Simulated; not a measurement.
Several settings converged on ScAg₂ (I4mm, 3 atoms in the cell)

```xyz
3
Lattice="-1.7744 1.7744 4.4766 1.7744 -1.7744 4.4766 1.7744 1.7744 -4.4766" Properties=species:S:1:pos:R:3 pbc="T T T"
Sc     0.0000     0.0000     0.0500
Ag     0.0000     0.0000     5.9686
Ag     0.0000     0.0000     2.9846
```

Base method: PBEsol, default PAW files made with PBE (plane waves).

Base settings: basis.ecutwfc = 420 eV; kpoints.mp_grid.grid = 13 13 13; hamiltonian.xc = pbesol; hamiltonian.pseudopotentials = {kind: paw} (the program's default PAW files); scf.occupations.method = fermi_dirac; scf.occupations.width = 0.1 eV.

The count of work is k-points × plane waves × bands × iterations; it is no time. Core times come from one kind of shared machine, to one figure; runs under 30 s give none.

**The k-point mesh at a smearing width of 0.02 eV**

In this ladder: scf.occupations.width = 0.02 eV.

Only quantities that move along the ladder and can be compared are tabulated.

| kpoints.mp_grid.grid | free energy less the last step's (meV/atom) | pressure (GPa) | largest difference of a force vector from the last step's (eV/Å) | count of work / last |
|---|---|---|---|---|
| 5 5 5 | -9.92 | -3.96 | 0.031 | 0.0083 |
| 6 6 6 | 5.30 | -3.81 | 0.005 | 0.012 |
| 7 7 7 | 2.60 | -4.02 | 0.019 | 0.016 |
| 8 8 8 | -2.71 | -3.99 | 0.010 | 0.027 |
| 10 10 10 | 0.68 | -3.97 | 0.003 | 0.047 |
| 12 12 12 | -0.13 | -3.95 | 0.002 | 0.075 |
| 14 14 14 | 0.42 | -3.98 | 0.001 | 0.11 |
| 31 31 31 | 0.00 | -3.96 | 0.000 | 1.0 |

Coarsest kpoints.mp_grid.grid that holds the free energy within 2 meV/atom of the last step, with all finer ones: 10 10 10, at 0.047 of the last step's count of work; the step before is off by 2.7 meV/atom.

Coarsest kpoints.mp_grid.grid that holds the pressure within 0.05 GPa of the last step, with all finer ones: 8 8 8, at 0.027 of the last step's count of work; the step before is off by 0.06 GPa.

Coarsest kpoints.mp_grid.grid that holds the forces within 0.005 eV/Å of the last step, with all finer ones: 10 10 10, at 0.047 of the last step's count of work; the step before is off by 0.010 eV/Å.

**The width of Fermi-Dirac smearing**

In this ladder: kpoints.mp_grid.grid = 21 21 21.

Narrow widths need finer meshes than wide ones, so the last steps can hold mesh noise.

Only quantities that move along the ladder and can be compared are tabulated; pressure and forces are left out, as mesh noise rules them at narrow widths.

```tsv
scf.occupations.width	free energy less the last step's (meV/atom)	energy extrapolated to zero width less the last step's (meV/atom)	core time / last (rough)
1 eV	-911.90	68.94	1
0.5 eV	-198.96	18.82	1
0.3 eV	-60.39	5.75	1
0.2 eV	-21.44	1.27	1
0.1 eV	0.00	0.00	1
```

Widest scf.occupations.width that holds the free energy within 5 meV/atom: not settled: the last two steps still differ by 21 meV/atom, over half the tolerance, so the ladder does not show it.

Widest scf.occupations.width that holds the energy extrapolated to zero width within 2 meV/atom: not settled: the last two steps still differ by 1.3 meV/atom, over half the tolerance, so the ladder does not show it.

The extrapolation to zero width removes most of the smearing's effect on the energy.

**The width of cold smearing**

In this ladder: kpoints.mp_grid.grid = 21 21 21; scf.occupations.method = cold.

Narrow widths need finer meshes than wide ones, so the last steps can hold mesh noise.

Only quantities that move along the ladder and can be compared are tabulated; pressure and forces are left out, as mesh noise rules them at narrow widths.

| scf.occupations.width | free energy less the last step's (meV/atom) | core time / last (rough) |
|---|---|---|
| 1 eV | 0.96 | 0.9 |
| 0.5 eV | 2.86 | 1 |
| 0.3 eV | 0.74 | 0.9 |
| 0.2 eV | 0.13 | 1 |
| 0.1 eV | -0.04 | 0.9 |
| 0.05 eV | 0.00 | 1 |

Widest scf.occupations.width that holds the free energy within 2 meV/atom of the last step, with all finer ones: 0.3 eV; the step before is off by 2.9 meV/atom.

On the base run: the starting cell comes from a database of computed structures (which also holds hypothetical and non-ambient phases and stackings), without a prior relaxation at this level. Its lattice was rescaled by up to half a per cent. One atom was moved a little off its site on purpose. In the base run, with a pressure of about -4 GPa the cell is away from its equilibrium volume at this level. The program's pressure includes its estimate of the finite-basis (Pulay) stress.

Left out of this page: 4 runs of the series outside the window shown, repeating another row's setting, or not comparable.

Keys are those of the program.
